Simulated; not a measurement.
# SnS (Cmcm, No. 63, 4 atoms in the cell; start mp-559676; a measured phase of this formula has another space group)

Calculation: r²SCAN (PAW).

Numerical settings: plane-wave cutoff 560 eV, 10×10×8 k mesh (along the axes of the cell as run), Fermi–Dirac smearing 0.01 eV, scalar-relativistic PAW data made under PBE.

Cell (relaxed at this level):

```xyz
4
Lattice="2.0428 -5.9095 0.0000 2.0428 5.9095 0.0000 0.0000 0.0000 4.0890" Properties=species:S:1:pos:R:3 pbc="T T T"
Sn     2.0428    -4.3982     3.0667
Sn     2.0428     4.3982     1.0222
S      2.0428    -1.8277     3.0667
S      2.0428     1.8277     1.0222
```

| Quantity | Value |
|---|---|
| band gap | 0.48 eV (on the SCF k mesh) |
| Γ–Γ gap | 4.49 eV |

Note: the relaxation could not lower the start's symmetry, so the cell can be a saddle point above a distorted one; the cell has widely spaced layers and the level no dispersion term, so their spacing and the moduli can rest on weak binding.

Spin–orbit coupling is not included.

Computing time: very roughly 110 core-seconds.

A start named mp-… is a Materials Project structure, which need not be a measured phase.

The program is an electronic-structure code.
